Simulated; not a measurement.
Defect migration in TiAl (P4/mmm): Al vacancy, neutral cell. These are PBE, PAW (plane waves to 420 eV) values and carry that method's errors.

36-site cell at the relaxed PBE lattice, a 2×2×2 k-point mesh shifted by half a step, smearing 0.10 eV, spin-restricted, no finite-size correction. No zero-point or tunnelling terms. Forms of the defect that were not tried may lie lower.

Barriers: single points on a 4×4×4 k-point mesh shifted by half a step at the bands' geometries (they differ from the bands' own by up to 0.16 eV, and are uncertain by about as much).

Relaxed starting cell (atoms counted from 1):

```xyz
35
Lattice="8.4727 0.0000 0.0000 0.0000 8.4727 0.0000 0.0000 0.0000 8.1477" Properties=species:S:1:pos:R:3 pbc="T T T"
Ti     1.4111     1.4155     2.0585
Ti     1.4111     1.4157     6.1170
Ti     1.4074     4.2326     2.0806
Ti     1.4075     4.2328     6.0948
Ti     1.4110     7.0500     2.0582
Ti     1.4109     7.0501     6.1175
Ti     4.2284     1.4118     2.0804
Ti     4.2284     1.4118     6.0951
Ti     4.2283     4.2327     2.0319
Ti     4.2283     4.2327     6.1435
Ti     4.2282     7.0536     2.0810
Ti     4.2281     7.0535     6.0945
Ti     7.0456     1.4154     2.0580
Ti     7.0456     1.4155     6.1172
Ti     7.0491     4.2326     2.0805
Ti     7.0491     4.2327     6.0948
Ti     7.0457     7.0500     2.0574
Ti     7.0455     7.0499     6.1177
Al    -0.0082    -0.0037     4.0878
Al    -0.0080     2.8442     0.0139
Al    -0.0081     2.8122     4.0878
Al    -0.0080     5.6210     0.0139
Al    -0.0082     5.6533     4.0878
Al     2.8397    -0.0036     0.0139
Al     2.8078    -0.0036     4.0877
Al     2.8120     2.8167     0.0139
Al     2.8167     2.8210     4.0877
Al     2.8123     5.6489     0.0139
Al     2.8164     5.6444     4.0877
Al     5.6165    -0.0037     0.0138
Al     5.6489    -0.0037     4.0877
Al     5.6445     2.8167     0.0138
Al     5.6399     2.8208     4.0877
Al     5.6443     5.6488     0.0139
Al     5.6401     5.6444     4.0876
```

End state 1 differs by these moves (Å; atoms that move under 0.08 Å are left out):

```
atom  element     Δx     Δy     Δz
----  -------  -----  -----  -----
1          Ti  -1.35  -1.35  -1.98
18         Ti   0.04   0.04   0.10
```

### Question
Predict the forward and backward barriers to end state 1 from PBE, PAW.

### Answer
forward 0.85 eV, backward 0.65 eV; at the saddle point atom 1 has neighbours 2 Al at 2.67, Al at 3.02, Al at 3.14; 2 Ti at 2.58, Ti at 2.97, Ti at 3.27 Å. The saddle point's order was not checked, and it lies on a symmetry element of the cell, where a band can be held.

End state 2 differs by these moves (Å; atoms that move under 0.08 Å are left out):

```csv
atom,element,Δx,Δy,Δz
20,Al,0.00,-2.87,0.00
```

### Question
Give the forward and backward barriers to end state 2 at the level PBE, PAW.

### Answer
forward 1.14 eV, backward 1.14 eV; at the saddle point atom 20 has neighbours 2 Al at 3.08, 2 Al at 3.09; 4 Ti at 2.68 Å. The saddle point's order was not checked, and it lies on a symmetry element of the cell, where a band can be held.
